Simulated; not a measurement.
Start from ZnS in the zinc blende structure (space group F-43m, No. 216; a = 5.443 Å). Axes: x, y, z lie along the cube axes.

(Cell as relaxed with PBE.)

Levels (PAW, earlier PAW set): PBE (420 eV, without spin-orbit coupling); r2SCAN (500 eV, without spin-orbit coupling).

Each level relaxes its own structure.

```tsv
base	PBE	r2SCAN
volume per atom	20.16 Å³	19.58 Å³
lattice parameter a	5.443 Å	5.390 Å
band gap	2.01 eV	2.70 eV
```

It is then changed as follows: uniaxial strain ε_xx = −0.38 %, all other strain components held at zero, atoms relaxed at fixed cell.

| quantity | PBE | r2SCAN |
|---|---|---|
| energy relative to the base (free energy F) | +0.1 meV/atom | +0.1 meV/atom |
| stress (xx, yy, zz, yz, xz, xy; compression positive) | (0.38, 0.22, 0.22, 0.00, 0.00, 0.00) GPa | (0.40, 0.24, 0.24, 0.00, 0.00, 0.00) GPa |
| valley order (the lowest conduction-band minima on the path, energy above the VBM, named in the base's zone) | Γ 2.02 eV; L along [1-1-1] 3.26 eV; X along [100] 3.42 eV; X along [001] 3.44 eV | Γ 2.71 eV; X along [100] 3.68 eV; X along [001] 3.70 eV; L along [1-1-1] 3.82 eV |
| electron mass | 0.17 mₑ (at Γ) | 0.19 mₑ (at Γ) |

They order the valleys differently; the two agree on the energy relative to the base. Neither level is exact; r2SCAN is the comparison here, not a measurement.

Effective masses come from finite differences of ±0.01 Å⁻¹. Stability against distortions was not tested.
